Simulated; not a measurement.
Consider the following.

```xyz
4
Lattice="2.4463 0.0000 0.0000 -1.2231 2.1706 0.0000 0.0000 0.0000 6.6147" Properties=species:S:1:pos:R:3 pbc="T T T"
B      1.2231     0.7385     4.9610
B      0.0000     1.4321     1.6537
N      0.0000     1.4702     4.9610
N      1.2231     0.7005     1.6537
```

No spin polarisation.

Calculations: PBE-D3(BJ), spin-orbit coupling left out. k-mesh 15×15×5 (Γ-centred); smearing 0.05 eV (Fermi–Dirac).

Q: Predict the stress and gap character.

A: The stress (xx, yy, zz, yz, xz, xy; compression positive) is (22.48, 5.23, -0.07, 0.00, 0.00, 0.00) GPa. The gap character comes out as indirect, k = (0.400, 0.267, 0) in the run's primitive reciprocal basis → Y.

The cells carry an imposed strain or load. No phonon test of stability was made. The cell was made from BN (space group P6_3/mmc, No. 194; layered, stacked along the Cartesian z axis) by this change: uniaxial strain ε_xx = −2.40 %.
